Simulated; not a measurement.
# Step by step: energy change from cell B to cell A (Mg taken out, in a slab cell with nine atoms a plane)

Subject: the energy change from cell B to cell A (Mg taken out, in a slab cell with nine atoms a plane). Reaction: cell B → cell A + Mg (atom). Negative: the products are lower in energy.

A: a slab of MgB2 (P6/mmm) cut along (0001), 89 atoms, hexagonal cell of 9.23 Å (73.8 Å²), symmetry P6mm, 10.4 Å thick under 16 Å of vacuum, in-plane vectors held at the crystal's; planes from bottom to top: Mg9 | B18 | Mg9 | B18 | Mg9 | B18 | Mg8, its two faces unlike (dipole correction applied); all atoms within 0.5 Å of the crystal's sites, so no reconstruction; spin state with PBE: run without spin.

B: a slab of MgB2 (P6/mmm) cut along (0001), 90 atoms, hexagonal cell of 9.23 Å (73.8 Å²), symmetry P6/mmm, 10.3 Å thick under 16 Å of vacuum, in-plane vectors held at the crystal's; planes from bottom to top: Mg9 | B18 | Mg9 | B18 | Mg9 | B18 | Mg9; all atoms within 0.5 Å of the crystal's sites, so no reconstruction; spin state with PBE: run without spin.

The program with PAW potentials; structures come from PBE relaxations, nuclei static, no net charge. The program runs with its default PAW set. Other levels take these structures. The lattices are those relaxed with PBE, so at other levels the solids can be strained, which adds to the spread. Larger cells are relaxed from a start prepared with the learned potential CHGNet, on a coarser mesh till forces fall under 0.03 eV/Å, which some starts already meet. A dispersion term (D3(BJ), or D4 for r2SCAN) was computed beside these levels and is taken off wherever the name lacks it.

Total energies of the cells in eV, at zero smearing width. They compare only within one column; the weights balance every element.

```csv
cell,atoms,weight,r2SCAN,LDA
A: MgB2(0001) slab,89,+1,-75883.15878,-74646.02628
B: MgB2(0001) slab,90,−1,-77810.42092,-76548.63731
Mg (atom),1,+1,-1924.69650,-1899.83796
```

r2SCAN: (-75883.15878) − (-77810.42092) + (-1924.69650) = 2.566 eV.

LDA: (-74646.02628) − (-76548.63731) + (-1899.83796) = 2.773 eV.

What follows from the r2SCAN value: Per mole of the reaction as written, 2.566 eV × 96.485 = 247.6 kJ.
